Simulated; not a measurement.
The parent structure is NaF in the rock salt structure (space group Fm-3m, No. 225; a = 4.702 Å). Axes: x, y, z lie along the cube axes.

The values are results of an electronic-structure code, PBE, PAW, cutoff 420 eV, without spin-orbit coupling, not measurements.

Before the change:

Band gap: 6.09 eV
Valence-band top at Γ: 0.00, 0.00, 0.00 eV

The change: a free-standing slab of 3 layers (6 atoms, 2 a layer) is cut normal to the z axis, with 15 Å of vacuum and the in-plane cell held at bulk.

Task: Estimate the effect on the excess energy per area of both faces.

Result: The excess energy per area of both faces (slab less bulk energy over the cell's area: twice a surface energy) amounts to 0.54 J/m².

Task: What happens to the band gap?

Result: The band gap drops by 0.52 eV, from 6.09 eV to 5.57 eV.

Task: Predict the new valence-band top at Γ.

Result: The valence-band top at Γ (three highest levels, from the VBM) changes from 0.00, 0.00, 0.00 eV to 0.00, 0.00, -0.06 eV.

Slab and bulk use different k-meshes, which limits the precision of the excess energy. Gaps are read on the SCF mesh and a high-symmetry path. No phonon test of stability was made.
